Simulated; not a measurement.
Starting structure for a constructed model of the (111)A surface of zinc-blende AlAs, Al-terminated, 2x2 As adatom at T4 (bottom of the slab: 3 H on 4 bottom sites).

```yaml
crystal:
  lattice:
    - [8.10148, 0.00000, 0.00000]
    - [-4.05074, 7.01609, 0.00000]
    - [0.00000, 0.00000, 30.00000]
  atoms:
    - { symbol: As, position: [0.00000, 0.00000, 0.31930] }
    - { symbol: As, position: [0.50000, 0.00000, 0.31930] }
    - { symbol: As, position: [0.00000, 0.50000, 0.31930] }
    - { symbol: As, position: [0.50000, 0.50000, 0.31930] }
    - { symbol: Al, position: [0.33333, 0.16667, 0.34686] }
    - { symbol: Al, position: [0.83333, 0.16667, 0.34686] }
    - { symbol: Al, position: [0.33333, 0.66667, 0.34686] }
    - { symbol: Al, position: [0.83333, 0.66667, 0.34686] }
    - { symbol: As, position: [0.33333, 0.16667, 0.42954] }
    - { symbol: As, position: [0.83333, 0.16667, 0.42954] }
    - { symbol: As, position: [0.33333, 0.66667, 0.42954] }
    - { symbol: As, position: [0.83333, 0.66667, 0.42954] }
    - { symbol: Al, position: [0.16667, 0.33333, 0.45710] }
    - { symbol: Al, position: [0.66667, 0.33333, 0.45710] }
    - { symbol: Al, position: [0.16667, 0.83333, 0.45710] }
    - { symbol: Al, position: [0.66667, 0.83333, 0.45710] }
    - { symbol: As, position: [0.16667, 0.33333, 0.53979] }
    - { symbol: As, position: [0.66667, 0.33333, 0.53979] }
    - { symbol: As, position: [0.16667, 0.83333, 0.53979] }
    - { symbol: As, position: [0.66667, 0.83333, 0.53979] }
    - { symbol: Al, position: [0.00000, 0.00000, 0.56735] }
    - { symbol: Al, position: [0.50000, 0.00000, 0.56735] }
    - { symbol: Al, position: [0.00000, 0.50000, 0.56735] }
    - { symbol: Al, position: [0.50000, 0.50000, 0.56735] }
    - { symbol: As, position: [0.00000, 0.00000, 0.65004] }
    - { symbol: As, position: [0.50000, 0.00000, 0.65004] }
    - { symbol: As, position: [0.00000, 0.50000, 0.65004] }
    - { symbol: As, position: [0.50000, 0.50000, 0.65004] }
    - { symbol: Al, position: [0.33333, 0.16667, 0.67760] }
    - { symbol: Al, position: [0.83333, 0.16667, 0.67760] }
    - { symbol: Al, position: [0.33333, 0.66667, 0.67760] }
    - { symbol: Al, position: [0.83333, 0.66667, 0.67760] }
    - { symbol: H, position: [0.00000, 0.00000, 0.26730] }
    - { symbol: H, position: [0.50000, 0.00000, 0.26730] }
    - { symbol: H, position: [0.00000, 0.50000, 0.26730] }
    - { symbol: As, position: [0.50000, 0.00000, 0.73270] }
```

Method: PBE (plane waves to 420 eV, PAW).

Set-up: 36 atoms, 14.0 Å thick at the start with caps and adatoms (thin: gaps and levels are the slab's own); mesh 3x3x1; 0.025 eV smearing; dipole correction on; 8 atoms held, the rest relaxed; held to the start's symmetry, so lower structures may exist; no spin, no spin-orbit, no U. Held atoms (counted from 1): 9, 10, 11, 12, 13, 14, 15, 16.

**Question.** Which atoms move most when this structure relaxes, how far, and what energy is gained?

**Answer.** the energy falls by 2.79 eV; 1 As–As bonds broke. In PBE it lies 0.03 eV a 1x1 cell over the lowest computed structure of the same composition (2x2 As adatom at H3). Moves over a fifth of the largest (Å, atoms counted from 1):

| atom | Δx | Δy | Δz |
|---|---|---|---|
| As26 | 0.00 | 0.00 | -0.64 |
| Al22 | 0.00 | 0.00 | -0.49 |
| Al29 | 0.39 | -0.23 | 0.09 |
| Al30 | -0.39 | -0.23 | 0.09 |
| Al31 | 0.00 | 0.45 | 0.09 |
| Al32 | 0.00 | 0.00 | -0.44 |
| As4 | 0.00 | 0.00 | -0.35 |
| As25 | 0.00 | 0.09 | 0.26 |
| As27 | 0.08 | -0.05 | 0.26 |
| As28 | -0.08 | -0.05 | 0.25 |
| As36 | 0.00 | 0.00 | 0.25 |
| H34 | 0.03 | 0.02 | 0.21 |
| H33 | -0.03 | 0.03 | 0.20 |
| H35 | 0.02 | -0.04 | 0.20 |
| Al5 | 0.00 | 0.19 | -0.01 |
| Al7 | 0.16 | -0.10 | -0.01 |
| Al8 | -0.16 | -0.09 | 0.01 |
| As2 | -0.03 | -0.02 | 0.17 |
| As1 | 0.03 | -0.02 | 0.16 |
| As3 | 0.00 | 0.04 | 0.16 |
| Al21 | 0.00 | 0.03 | 0.15 |
| Al23 | 0.03 | -0.02 | 0.15 |
| Al24 | -0.03 | -0.02 | 0.14 |

Path of the relaxation:

```csv
step,E − E_final (eV)
1,2.787
2,1.833
3,1.217
4,0.522
6,0.034
7,0.004
8,0.000
9,0.000
```
